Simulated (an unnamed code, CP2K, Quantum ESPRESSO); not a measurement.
**LaBi3 (Pm-3m, 4 atoms in the cell) computed with different codes at matched settings**

Self-consistent single point.

```
LaBi3
1.0
    4.98620     0.00000     0.00000
    0.00000     4.98620     0.00000
    0.00000     0.00000     4.98620
La Bi
1 3
Direct
  0.00000   0.00000   0.00000
  0.50000   0.00000   0.50000
  0.00000   0.50000   0.50000
  0.50000   0.50000   0.00000
```

Shared settings, as the unnamed code writes them: kpoints.mp_grid.grid = 5 5 5; scf.occupations.method = fermi_dirac; scf.occupations.width = 0.05 eV. Potentials and cutoffs stand in the table.

```
code                                                                                   model  pressure (GPa)       cutoff
----------------  --------------------------------------------------------------------------  --------------  -----------
Quantum ESPRESSO                        PBEsol, SSSP 1.1.2 efficiency (PBE) pseudopotentials           -1.57        50 Ry
CP2K              PBEsol, GPW, DZVP-MOLOPT-SR-GTH basis, GTH-PBE potentials (GTH_POTENTIALS)            0.93  grid 500 Ry
unnamed                                                      PBEsol, PAW files made with PBE           -1.61       420 eV
```

On the unnamed code's run: spin-orbit coupling is off.

The spread over the programs that give each value: pressure within 2.54 GPa.

CP2K uses small atom-centred bases, whose incompleteness enters pressures, forces and empty levels differently from a plane-wave cutoff. Its potentials also treat fewer electrons: 26 in the cell, with Bi's 5d shell in the core, against 56 in the two plane-wave runs. These rows don't separate the two effects. The unnamed code's pressure is given at a fixed set of plane waves, as the other plane-wave codes print theirs. In the pressure, CP2K (by 2.52) lies more than 1 GPa from the median of the plane-wave programs.

The starting cell comes from a database of computed structures (which also holds hypothetical and non-ambient phases and stackings), without a prior relaxation at this level. Its lattice was rescaled by a random factor within 2.5 % of one.

Left out of this page: Elk and FLEUR (not drawn, or without a comparable value).

Keys are those of the unnamed code.
